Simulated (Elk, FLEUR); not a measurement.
Pr₃SnN (Pm-3m, 5 atoms in the cell) computed with different codes at matched settings

Self-consistent single point.

```xyz
5
Lattice="5.0505 0.0000 0.0000 0.0000 5.0505 0.0000 0.0000 0.0000 5.0505" Properties=species:S:1:pos:R:3 pbc="T T T"
Pr     2.5252     0.0000     0.0000
Pr     0.0000     2.5252     0.0000
Pr     0.0000     0.0000     2.5252
Sn     2.5252     2.5252     2.5252
N      0.0000     0.0000     0.0000
```
Moments meant for the start (each program seeds them in its own way; μB, in the order of the atoms Pr Pr Pr Sn N): 2.0 2.0 2.0 0.0 0.0.

All programs got the same cell, k-point mesh and kind of occupations, and the same starting moments (in Elk's words: spinpol = true; swidth = 0.00367493 Ha); potentials, basis and cutoffs are each program's usual ones.

| code | model | size of the net moment (μB/atom) | cutoff |
|---|---|---|---|
| Elk | PBEsol, all-electron FP-LAPW, Elk's shipped species files, LAPW+lo basis | 1.49 | rgkmax 7.5 |
| FLEUR | PBEsol, all-electron FLAPW (FLEUR), scalar-relativistic valence | 1.51 | Kmax 3.8 1/bohr |

The spread over the programs that give each value: size of the net moment within 0.02 μB/atom.

The starting cell comes from a database of computed structures (which also holds hypothetical and non-ambient phases and stackings), without a prior relaxation at this level. On Elk's run: Spin-orbit coupling is off. The magnetic order is the one reached from the typed start; others were not searched systematically. With U or open f shells several self-consistent states can exist. The f electrons are in the valence without U or exact exchange, which can misplace them near the Fermi level. Spin-orbit terms, which matter for f shells, are left out. Values depend on the basis (sphere radii, cutoffs, local orbitals), which need not be converged.

### Question
Why do the programs differ, and what cannot be compared?

### Answer
No pseudopotentials are involved here, so a difference this small can come from what each basis and cutoff leave unconverged and from details of the relativistic treatment. The same details shift the very large all-electron total energies, and the zero of the Fermi level follows each program's conventions, so neither is compared here. Elk and FLEUR treat all electrons, but the usual bases taken here (sphere radii, linearisation, local orbitals, empty states) were not tested for convergence, so neither value is a reference for the other. Site moments depend on each program's spheres or projections; the total moment of the cell does not.

Left out of this page: unnamed code (with a known weakness of the program); Quantum ESPRESSO (stopped by limits of time or memory).
